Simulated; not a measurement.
Reference: InP (F-43m), PBE with spin-orbit coupling, rigid bands (plane waves, PAW); axes and stresses refer to this cell.

```yaml
crystal:
  lattice:
    - [0.00000, 2.93899, 2.93899]
    - [2.93899, 0.00000, 2.93899]
    - [2.93899, 2.93899, 0.00000]
  atoms:
    - { symbol: In, position: [0.00000, 0.00000, 0.00000] }
    - { symbol: P, position: [0.25000, 0.25000, 0.25000] }
```

The hole conductivity mass is 0.57 mₑ. The band gap is 0.64 eV. The Seebeck coefficient, p-type 1e19 cm⁻³ comes out as 320 μV/K.

Task: Change: biaxial stress in (001) of 2 GPa (compression positive). What happens to hole conductivity mass, band gap, Seebeck coefficient, p-type 1e19 cm⁻³?

Result: hole conductivity mass falls to 0.42 mₑ; band gap rises to 0.67 eV; Seebeck coefficient, p-type 1e19 cm⁻³ decreases to 282 μV/K.

Task: Change: uniaxial stress along [001] of -1 GPa (compression positive). What happens to hole conductivity mass, band gap, Seebeck coefficient, p-type 1e19 cm⁻³?

Result: hole conductivity mass drops to 0.49 mₑ; band gap shrinks to 0.58 eV; Seebeck coefficient, p-type 1e19 cm⁻³ shrinks to 296 μV/K.

Task: Change: uniaxial stress along [001] of -5 GPa (compression positive). What happens to hole conductivity mass, band gap, Seebeck coefficient, p-type 1e19 cm⁻³?

Result: hole conductivity mass drops to 0.38 mₑ; band gap decreases to 0.28 eV; Seebeck coefficient, p-type 1e19 cm⁻³ falls to 294 μV/K.

Task: Change: uniaxial stress along [110] of -1 GPa (compression positive). What happens to hole conductivity mass, band gap, Seebeck coefficient, p-type 1e19 cm⁻³?

Result: hole conductivity mass shrinks to 0.53 mₑ; band gap shrinks to 0.58 eV; Seebeck coefficient, p-type 1e19 cm⁻³ falls to 304 μV/K.

Task: Change: uniaxial stress along [110] of 1 GPa (compression positive). What happens to hole conductivity mass, band gap, Seebeck coefficient, p-type 1e19 cm⁻³?

Result: hole conductivity mass drops to 0.41 mₑ; band gap moves little, to 0.62 eV; Seebeck coefficient, p-type 1e19 cm⁻³ falls to 285 μV/K.

Task: Change: uniaxial stress along [111] of -1 GPa (compression positive). What happens to hole conductivity mass, band gap, Seebeck coefficient, p-type 1e19 cm⁻³?

Result: hole conductivity mass falls to 0.52 mₑ; band gap shrinks to 0.59 eV; Seebeck coefficient, p-type 1e19 cm⁻³ falls to 305 μV/K.

Masses are for dilute carriers at 300 K, harmonic means over directions unless an axis is named. Seebeck coefficients are for the stated density at 300 K, with one relaxation time for all states and whether or not that doping can be reached. Stresses and pressures are the targets of the relaxation.  The structure type is held under load, also where the real crystal would transform.
